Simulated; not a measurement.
Functionals compared on the (110) surface of rock-salt BaO in its 1x1 cell (cut with top plane Ba + O, bottom plane Ba + O), outermost plane spacing 1.97 Å in the ideal cut, in the program (plane waves, PAW). The structure was relaxed with PBE; the other rows are single points on it, each with its references at the same level. Cutoff 420 eV (500 eV for r2SCAN). Ionisation potential less electron affinity is the bulk band gap; PBE's edges come from a band calculation, the others move with the bulk's levels on the slab's mesh. HSE06 used the coarser mesh 4x3x1.

Set-up: 14 atoms, Ba7O7, 11.8 Å thick at the start; mesh 7x5x1; 0.025 eV smearing; dipole correction on; all atoms relaxed; symmetry of the start imposed; no spin, no spin-orbit, no U. These notes are the PBE run's.

| functional | surface energy (J/m²) | ionisation potential (eV) | electron affinity (eV) | rough cost of the single point |
|---|---|---|---|---|
| PBE | 0.73 | 3.30 | 1.19 | – |
| LDA | 0.90 | 3.64 | 1.67 | roughly 80 core-seconds |
| PBEsol | 0.80 | 3.36 | 1.36 | very roughly 60 core-seconds |
| RPBE | 0.61 | 3.15 | 0.93 | about 60 core-seconds (a rough figure) |
| r2SCAN | 0.87 | 3.37 | 0.94 | roughly 100 core-seconds |
| HSE06 | ? | ? | ? | roughly 14 core-minutes |

Question: What belongs in the gaps?

Answer: 
- HSE06, surface energy (J/m²): 0.80
- HSE06, ionisation potential (eV): 3.96
- HSE06, electron affinity (eV): 0.58

The program is a code for electronic structure.
